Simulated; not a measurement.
Troubleshooting the program: a failed run on CrI3 (R-3, 8 atoms in the cell). The aim is a self-consistent single point with DFT, PBE, plane waves, PAW files.

Cell that was meant: a = 7.1984 Å, b = 7.1984 Å, c = 7.1984 Å, α = 54.83°, β = 54.83°, γ = 54.83°.

Part of the input:

Input:
```yaml
magnetization:
  spin_polarized: true
scf:
  self_checks: low
output:
  forces: true
  eigenvalues: true
```

The program printed (abridged):

```
Error: YAML parse error: `scf.occupations.method` is required: fixed only where the cell keeps a band gap throughout the run, explicit beside scf.occupations.values (under evaluate: without them), else a smearing such as fermi_dirac (scf.occupations.width is optional; its entry in the input reference gives the default)
```

### Question
From the messages shown, name the fault and mend the input.

### Answer
The fault is no occupation method given. This program has no default for the filling of the bands. To fix it, state the occupation method. The program stopped before any SCF iteration.

The sound input it was made from differs as follows (other fixes are possible):
```diff
+  occupations: { method: methfessel_paxton, width: 0.1 eV }
```

With that input, the run converged in 12 iterations: free energy E − TS (on the zero of these files) -51835.364 eV; pressure 3.65 GPa; largest force (vector length) 0.774 eV/Å; size of the cell's spin moment 6.00 μB (DFT, PBE, plane waves, PAW files).

On the sound input: the starting cell was generated: these elements placed on a structure prototype, without a prior relaxation; it need not be a known phase or ordering of this composition. Its lattice was rescaled by a random factor within 2.5 % of one. Spin-orbit coupling is off. The magnetic order is the one reached from the typed start; others were not searched systematically. With a pressure of about 4 GPa the cell is away from its equilibrium volume at this level. The program's pressure includes its estimate of the finite-basis (Pulay) stress.
